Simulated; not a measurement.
Start of a relaxation of HfO2 (monoclinic (baddeleyite) start, 24-atom cell) (held in this type by symmetry, stable or not):

```yaml
crystal:
  lattice:
    - [10.13303, 0.00000, -1.73207]
    - [0.00000, 5.19000, 0.00000]
    - [0.00000, 0.00000, 5.33000]
  atoms:
    - { symbol: Hf, position: [0.13775, 0.46030, 0.70800] }
    - { symbol: Hf, position: [0.63775, 0.46030, 0.70800] }
    - { symbol: Hf, position: [0.36225, 0.53970, 0.29200] }
    - { symbol: Hf, position: [0.86225, 0.53970, 0.29200] }
    - { symbol: Hf, position: [0.36225, 0.96030, 0.79200] }
    - { symbol: Hf, position: [0.86225, 0.96030, 0.79200] }
    - { symbol: Hf, position: [0.13775, 0.03970, 0.20800] }
    - { symbol: Hf, position: [0.63775, 0.03970, 0.20800] }
    - { symbol: O, position: [0.03695, 0.16820, 0.84660] }
    - { symbol: O, position: [0.53695, 0.16820, 0.84660] }
    - { symbol: O, position: [0.46305, 0.83180, 0.15340] }
    - { symbol: O, position: [0.96305, 0.83180, 0.15340] }
    - { symbol: O, position: [0.46305, 0.66820, 0.65340] }
    - { symbol: O, position: [0.96305, 0.66820, 0.65340] }
    - { symbol: O, position: [0.03695, 0.33180, 0.34660] }
    - { symbol: O, position: [0.53695, 0.33180, 0.34660] }
    - { symbol: O, position: [0.22445, 0.74180, 0.98000] }
    - { symbol: O, position: [0.72445, 0.74180, 0.98000] }
    - { symbol: O, position: [0.27555, 0.25820, 0.02000] }
    - { symbol: O, position: [0.77555, 0.25820, 0.02000] }
    - { symbol: O, position: [0.27555, 0.24180, 0.52000] }
    - { symbol: O, position: [0.77555, 0.24180, 0.52000] }
    - { symbol: O, position: [0.22445, 0.75820, 0.48000] }
    - { symbol: O, position: [0.72445, 0.75820, 0.48000] }
```

Calculation: PBE (plane waves to 420 eV, PAW). Spin–orbit coupling is left out. Its k-point mesh 2×4×4, Fermi–Dirac width 0.01 eV.

Held fixed: nothing of the cell; free forces relaxed under 0.03 eV/Å.

### Question
What does it relax into, and how much energy is released?

### Answer
The energy falls by 0.082 eV, and the end has space group P2_1/c, which the start had and the run cannot lower.

```yaml
crystal:
  lattice:
    - [10.17585, 0.00000, -1.73128]
    - [0.00000, 5.21022, 0.00000]
    - [0.00480, 0.00000, 5.35564]
  atoms:
    - { symbol: Hf, position: [0.13781, 0.45726, 0.70848] }
    - { symbol: Hf, position: [0.63781, 0.45726, 0.70848] }
    - { symbol: Hf, position: [0.36219, 0.54274, 0.29152] }
    - { symbol: Hf, position: [0.86219, 0.54274, 0.29152] }
    - { symbol: Hf, position: [0.36219, 0.95726, 0.79152] }
    - { symbol: Hf, position: [0.86219, 0.95726, 0.79152] }
    - { symbol: Hf, position: [0.13781, 0.04274, 0.20848] }
    - { symbol: Hf, position: [0.63781, 0.04274, 0.20848] }
    - { symbol: O, position: [0.03350, 0.17214, 0.84945] }
    - { symbol: O, position: [0.53350, 0.17214, 0.84945] }
    - { symbol: O, position: [0.46650, 0.82786, 0.15055] }
    - { symbol: O, position: [0.96650, 0.82786, 0.15055] }
    - { symbol: O, position: [0.46650, 0.67214, 0.65055] }
    - { symbol: O, position: [0.96650, 0.67214, 0.65055] }
    - { symbol: O, position: [0.03350, 0.32786, 0.34945] }
    - { symbol: O, position: [0.53350, 0.32786, 0.34945] }
    - { symbol: O, position: [0.22454, 0.74295, 0.97608] }
    - { symbol: O, position: [0.72454, 0.74295, 0.97608] }
    - { symbol: O, position: [0.27546, 0.25705, 0.02392] }
    - { symbol: O, position: [0.77546, 0.25705, 0.02392] }
    - { symbol: O, position: [0.27546, 0.24295, 0.52392] }
    - { symbol: O, position: [0.77546, 0.24295, 0.52392] }
    - { symbol: O, position: [0.22454, 0.75705, 0.47608] }
    - { symbol: O, position: [0.72454, 0.75705, 0.47608] }
```
